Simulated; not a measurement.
Starting structure for H2 on the 1x1 (01-12) surface of corundum (cut with top plane 2 O), one in a 1x1 cell, started at the site 'over O at depth 0.9 Å'.

Host crystal: corundum, with a band gap (PBE, scalar-relativistic without spin-orbit coupling).

```
CELL_PARAMETERS angstrom
      4.80875     0.00000     0.00000
      0.00000     5.18160     0.00000
      0.00000     0.00000    28.50000
ATOMIC_POSITIONS crystal
  O  0.66121 0.85316 0.34045
  O  0.83879 0.35316 0.34045
  Al 0.52978 0.17852 0.35498
  Al 0.97022 0.67852 0.35498
  O  0.30391 0.46648 0.37285
  O  0.19609 0.96648 0.37285
  Al 0.49610 0.74747 0.40016
  Al 0.00390 0.24747 0.40016
  O  0.65437 0.10379 0.41619
  O  0.84563 0.60379 0.41619
  O  0.15549 0.26503 0.46146
  O  0.34451 0.76503 0.46146
  Al 0.99943 0.61482 0.47534
  Al 0.50057 0.11482 0.47534
  O  0.80505 0.89595 0.50000
  O  0.69495 0.39595 0.50000
  Al 0.99943 0.17708 0.52466
  Al 0.50057 0.67708 0.52466
  O  0.15549 0.52687 0.53854
  O  0.34451 0.02687 0.53854
  O  0.65437 0.68811 0.58381
  O  0.84563 0.18811 0.58381
  Al 0.49610 0.04443 0.59984
  Al 0.00390 0.54443 0.59984
  O  0.30391 0.32542 0.62715
  O  0.19609 0.82542 0.62715
  Al 0.52978 0.61338 0.64502
  Al 0.97022 0.11338 0.64502
  O  0.66121 0.93874 0.65955
  O  0.83879 0.43874 0.65955
  H  0.22489 0.32542 0.70376
  H  0.38293 0.32542 0.70376
```

Computed with PBE with D3(BJ) dispersion (plane waves to 420 eV, PAW).

Model: 32-atom slab, 9.1 Å thick at the start under the adsorbate (thin: gaps and levels are the slab's own), 4x4x1 mesh, Fermi-Dirac 0.01 eV, dipole correction, 14 atoms held, the rest relaxed; no symmetry held; no spin, no spin-orbit, no U. Held atoms (counted from 1): 1, 2, 3, 4, 5, 6, 7, 8, 9, 10, 11, 12, 13, 14.

**Question.** Which atoms move most when this structure relaxes, how far, and what energy is gained?

**Answer.** the energy falls by 0.51 eV. At the end no host atom lies within bonding distance. In D3-corrected PBE it is, or lies within 0.03 eV of, the lowest of the starts that converged. Moves over a fifth of the largest (Å, atoms counted from 1):

| atom | Δx | Δy | Δz |
|---|---|---|---|
| H32 | 0.02 | 1.38 | 0.40 |
| H31 | 0.10 | 1.25 | 0.07 |

Path of the relaxation:

| step | E − E_final (eV) | largest force component (eV/Å) |
|---|---|---|
| 1 | 0.508 | 1.120 |
| 3 | 0.160 | 0.531 |
| 5 | 0.101 | 0.106 |
| 7 | 0.070 | 0.053 |
| 10 | 0.020 | 0.146 |
| 12 | 0.010 | 0.368 |
| 15 | 0.003 | 0.170 |
| 17 | 0.000 | 0.015 |
